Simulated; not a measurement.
## (ZnS)17/(CdS)3 wurtzite (0001) superlattice on CdS (ZnS held in this type, which need not be the stable form)

A (0001) superlattice of 17 layers of ZnS and 3 of CdS (both in the wurtzite type), in-plane lattice that of CdS; the cell holds Zn17S20Cd3 (ZnS held in this type, which need not be the stable form).

All values below come from PBE (plane waves to 420 eV, PAW). Spin–orbit coupling is left out; PBE gaps are too small against experiment. Its k-point mesh 9×9×1, Fermi–Dirac width 0.01 eV.

```
Quantity                                                                               Result
----------------------------------------------------------------------  ---------------------
period                                                                                61.28 Å
in-plane lattice vector                                                               4.196 Å
strain of bulk ZnS held on this lattice, in plane and along the normal  +9.14 %, then -4.74 %
PBE gap of the superlattice over the mesh and listed points off it                    1.32 eV
```

```xyz
40
Lattice="4.1963 0.0000 0.0000 -2.0981 3.6341 0.0000 0.0000 0.0000 61.2788" Properties=species:S:1:pos:R:3 pbc="T T T"
Zn     0.0000     2.4227    -0.1328
S      0.0000     2.4227     2.2260
Zn     2.0981     1.2114     2.8636
S      2.0981     1.2114     5.2245
Zn     0.0000     2.4227     5.8651
S      0.0000     2.4227     8.2257
Zn     2.0981     1.2114     8.8665
S      2.0981     1.2114    11.2273
Zn     0.0000     2.4227    11.8683
S      0.0000     2.4227    14.2293
Zn     2.0981     1.2114    14.8704
S      2.0981     1.2114    17.2315
Zn     0.0000     2.4227    17.8726
S      0.0000     2.4227    20.2336
Zn     2.0981     1.2114    20.8748
S      2.0981     1.2114    23.2358
Zn     0.0000     2.4227    23.8770
S      0.0000     2.4227    26.2381
Zn     2.0981     1.2114    26.8793
S      2.0981     1.2114    29.2403
Zn     0.0000     2.4227    29.8815
S      0.0000     2.4227    32.2426
Zn     2.0981     1.2114    32.8838
S      2.0981     1.2114    35.2449
Zn     0.0000     2.4227    35.8861
S      0.0000     2.4227    38.2472
Zn     2.0981     1.2114    38.8883
S      2.0981     1.2114    41.2493
Zn     0.0000     2.4227    41.8903
S      0.0000     2.4227    44.2512
Zn     2.0981     1.2114    44.8925
S      2.0981     1.2114    47.2528
Zn     0.0000     2.4227    47.8875
S      0.0000     2.4227    50.2447
Cd     2.0981     1.2114    51.0892
S      2.0981     1.2114    53.6525
Cd     0.0000     2.4227    54.5077
S      0.0000     2.4227    57.0702
Cd     2.0981     1.2114    57.9289
S      2.0981     1.2114    60.4992
```
